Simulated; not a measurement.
The starting structures come from a database of crystals and need not be the phases stable at ambient conditions.

By PBEsol, the system below comes out a metal.

A figure of merit of an interconnect metal is its ballistic conductance per area.

Data:

```
Co2Ge
1.0
    4.00528     0.00000     0.00000
   -2.00264     3.46867     0.00000
    0.00000     0.00000     5.01505
Co Ge
4 2
Direct
  0.66667   0.33333   0.25000
  0.33333   0.66667   0.75000
  0.00000   0.00000   0.50000
  0.00000   0.00000   0.00000
  0.33333   0.66667   0.25000
  0.66667   0.33333   0.75000
```

Space group of this cell: P6_3/mmc. The cell is taken as given; by PBEsol its mean pressure is -9.5 GPa.

Signs of the converged moments (0: under 0.4 μB), in the order of the atoms: 0 0 0 0 0 0.

The current flows along the normal of the first two printed cell vectors, the (001) plane of the conventional cell. No spin-orbit coupling; the value is a mean over 0.1 eV about the Fermi level. The run is spin-polarised; it started from ferromagnetic moments on Co, which vanished, so the value is for a non-magnetic state. Other magnetic orders were not tried.

Task: Compute, with PBEsol, the ballistic conductance per area.

Result: 0.72 × 10¹⁵ S/m² for both spins.
